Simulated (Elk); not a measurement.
**A self-consistent single point of Li2Se (Fm-3m, 3 atoms in the cell) with Elk**

Method of the run: PBE, all-electron FP-LAPW, Elk's shipped species files, APW+lo basis with extra local orbitals run with Elk 10.2.4.

This input was run:

```
tasks
  0

xctype
  20

rgkmax
  8.0

gmaxvr
  14.0

nxlo
  2

lorbcnd
  .true.

lmaxi
  2

stype
  3

swidth
  0.000367493

avec
    0.0000000000    5.6239099846    5.6239099846
    5.6239099846    0.0000000000    5.6239099846
    5.6239099846    5.6239099846    0.0000000000

atoms
  2   : nspecies
  'Li.in'   : spfname
  2   : natoms; atposl, bfcmt below
  0.7500000000  0.7500000000  0.7500000000    0.0 0.0 0.0
  0.2500000000  0.2500000000  0.2500000000    0.0 0.0 0.0
  'Se.in'   : spfname
  1   : natoms; atposl, bfcmt below
  0.0000000000  0.0000000000  0.0000000000    0.0 0.0 0.0

ngridk
  7 7 7
```

Output, abridged:

```
│ Elk code version 10.2.4 │

All units are atomic (Hartree, Bohr, etc.)

│ Ground-state run starting from atomic densities │

Lattice vectors :
   0.000000000       5.623909985       5.623909985
   5.623909985       0.000000000       5.623909985
   5.623909985       5.623909985       0.000000000

Unit cell volume      :    355.7501387
Brillouin zone volume :   0.6972596394

Muffin-tin inner radius fraction :   0.1000000000E-01

Nuclei treated as point charges

Species :    1 (Li)
 parameters loaded from : Li.in
 name : lithium
 nuclear charge    :   -3.000000000
 electronic charge :    3.000000000
 atomic mass :    12652.66897
 muffin-tin radius :    1.800000000
 number of radial points in muffin-tin :    297
 atomic positions (lattice), magnetic fields (Cartesian) :
   1 :  -0.25000000 -0.25000000 -0.25000000    0.00000000  0.00000000  0.00000000
   2 :   0.25000000  0.25000000  0.25000000    0.00000000  0.00000000  0.00000000

Species :    2 (Se)
 parameters loaded from : Se.in
 name : selenium
 nuclear charge    :   -34.00000000
 electronic charge :    34.00000000
 atomic mass :    143935.2748
 muffin-tin radius :    2.400000000
 number of radial points in muffin-tin :    497
 atomic positions (lattice), magnetic fields (Cartesian) :
   1 :   0.00000000  0.00000000  0.00000000    0.00000000  0.00000000  0.00000000

Total number of atoms per unit cell :    3

Spin treatment :
 spin-unpolarised

Number of Bravais lattice symmetries :   48
Number of crystal symmetries         :   48
Crystal has inversion symmetry
Real symmetric eigensolver will be used

k-point grid :      7     7     7
k-point offset :    0.000000000       0.000000000       0.000000000
k-point set is reduced with full crystal symmetry group
Total number of k-points :       20

Muffin-tin radius times maximum |G+k| :    8.000000000
 using average radius
Maximum |G+k| for APW functions       :    4.000000000
Maximum (1/2)|G+k|²                   :    8.000000000
Maximum |G| for potential and density :    14.00000000
 potential will be trimmed for |G| > 2 gkmax
Constant for pseudocharge density :    8
Radial integration step length :    4

G-vector grid sizes :     36    36    36
Number of G-vectors :    16529

Maximum angular momentum used for
 APW functions                      :    8
 outer part of muffin-tin           :    6
 inner part of muffin-tin           :    2

Total nuclear charge    :   -40.00000000
Total core charge       :    18.00000000
Total valence charge    :    22.00000000
Total excess charge     :    0.000000000
Total electronic charge :    40.00000000

Effective Wigner radius, rₛ :    1.285283185

Number of empty states         :   12
Total number of valence states :   23
Total number of core states    :   18

Conduction state local-orbitals added automatically
Total number of local-orbitals :  212

Exchange-correlation functional :     20     0     0
 Perdew-Burke-Ernzerhof, Phys. Rev. Lett. 77, 3865 (1996)
 gradient requirement :    1
 generalised gradient approximation (GGA)

Smearing type :    3
 Fermi-Dirac
Smearing width :   0.3674930000E-03
Effective electronic temperature (K) :    116.0451112

Mixing type :    3
 Broyden mixing, J. Phys. A: Math. Gen. 17, L317 (1984)

Kohn-Sham potential initialised from atomic data

│ Self-consistent loop started │
│ Loop number : 1 │
 total energy                :     -2449.93109047
│ Loop number : 2 │
 total energy                :     -2449.87171912
RMS change in Kohn-Sham potential (target) :    20.03572989     (  0.1000000000E-05)
Absolute change in total energy (target)   :   0.5937134257E-01 (  0.1000000000E-03)
│ Loop number : 3 │
 total energy                :     -2447.72750315
RMS change in Kohn-Sham potential (target) :    10.06900250     (  0.1000000000E-05)
Absolute change in total energy (target)   :    2.159058806     (  0.1000000000E-03)
│ Loop number : 4 │
 total energy                :     -2446.32302443
RMS change in Kohn-Sham potential (target) :    3.447758171     (  0.1000000000E-05)
Absolute change in total energy (target)   :    1.944243426     (  0.1000000000E-03)
│ Loop number : 5 │
 total energy                :     -2445.76811333
RMS change in Kohn-Sham potential (target) :   0.9217282250     (  0.1000000000E-05)
Absolute change in total energy (target)   :    1.040971953     (  0.1000000000E-03)
│ Loop number : 6 │
 total energy                :     -2445.58927565
RMS change in Kohn-Sham potential (target) :   0.2007599485     (  0.1000000000E-05)
Absolute change in total energy (target)   :   0.4390806709     (  0.1000000000E-03)
│ Loop number : 7 │
 total energy                :     -2445.53075367
RMS change in Kohn-Sham potential (target) :   0.2544965529E-01 (  0.1000000000E-05)
Absolute change in total energy (target)   :   0.1682921470     (  0.1000000000E-03)
│ Loop number : 8 │
 total energy                :     -2445.52077002
RMS change in Kohn-Sham potential (target) :   0.7427426395E-02 (  0.1000000000E-05)
Absolute change in total energy (target)   :   0.5205668672E-01 (  0.1000000000E-03)
│ Loop number : 9 │
 total energy                :     -2445.51717056
RMS change in Kohn-Sham potential (target) :   0.2290654278E-02 (  0.1000000000E-05)
Absolute change in total energy (target)   :   0.1661363332E-01 (  0.1000000000E-03)
│ Loop number : 10 │
 total energy                :     -2445.51577708
RMS change in Kohn-Sham potential (target) :   0.6776295852E-03 (  0.1000000000E-05)
Absolute change in total energy (target)   :   0.5546888751E-02 (  0.1000000000E-03)
│ Loop number : 11 │
 total energy                :     -2445.51506676
RMS change in Kohn-Sham potential (target) :   0.3675318846E-04 (  0.1000000000E-05)
Absolute change in total energy (target)   :   0.2097037312E-02 (  0.1000000000E-03)
│ Loop number : 12 │
 total energy                :     -2445.51501551
RMS change in Kohn-Sham potential (target) :   0.1434849345E-04 (  0.1000000000E-05)
Absolute change in total energy (target)   :   0.5755122338E-03 (  0.1000000000E-03)
│ Loop number : 13 │
 total energy                :     -2445.51496130
RMS change in Kohn-Sham potential (target) :   0.8310116543E-05 (  0.1000000000E-05)
Absolute change in total energy (target)   :   0.1980899078E-03 (  0.1000000000E-03)
│ Loop number : 14 │
 total energy                :     -2445.51495415
RMS change in Kohn-Sham potential (target) :   0.2135557113E-05 (  0.1000000000E-05)
Absolute change in total energy (target)   :   0.5666680045E-04 (  0.1000000000E-03)
│ Loop number : 15 │
 total energy                :     -2445.51495141
RMS change in Kohn-Sham potential (target) :   0.4747425366E-06 (  0.1000000000E-05)
Absolute change in total energy (target)   :   0.1691112129E-04 (  0.1000000000E-03)
Convergence targets achieved

│ Loop number : 16 │

Energies :
 Fermi                       :     0.672294513610E-01
 sum of eigenvalues          :     -1415.20960758
 electron kinetic            :      2503.22440374
 core electron kinetic       :      2279.84611559
 Coulomb                     :     -4856.77715019
 Coulomb potential           :     -3798.90546512
 nuclear-nuclear             :     -227.038240590
 electron-nuclear            :     -5460.57235409
 Hartree                     :      830.833444485
 Madelung                    :     -2957.32441763
 xc potential                :     -119.528546201
 exchange                    :     -90.1637219314
 correlation                 :     -1.79848160966
 electron entropic           :    -0.734294763285E-12
 total energy                :     -2445.51495000

Density of states at Fermi energy :   0.2721293811E-06
 (states/Hartree/unit cell)

Estimated indirect band gap :   0.1135683758
 from k-point      1 to k-point     15
Estimated direct band gap   :   0.1271642432
 at k-point      1

Charges :
 core                        :    18.00000000
 valence                     :    22.00000000
 interstitial                :    3.097185270
 muffin-tins (core leakage)
  species :    1 (Li)
   atom    1                 :    2.156816744     (   0.000000000    )
   atom    2                 :    2.156816744     (   0.000000000    )
  species :    2 (Se)
   atom    1                 :    32.58918124     (  0.5879151828E-04)
 total in muffin-tins        :    36.90281473
 total calculated charge     :    39.99039566
 total charge                :    40.00000000
 error                       :   0.9604335163E-02

│ Self-consistent loop stopped │
```

The run converged in 16 iterations. The count includes the last loop, which Elk runs after its targets are met.

The starting cell comes from a database of computed structures (which also holds hypothetical and non-ambient phases and stackings), without a prior relaxation at this level. Values depend on the basis (sphere radii, cutoffs, local orbitals), which need not be converged.
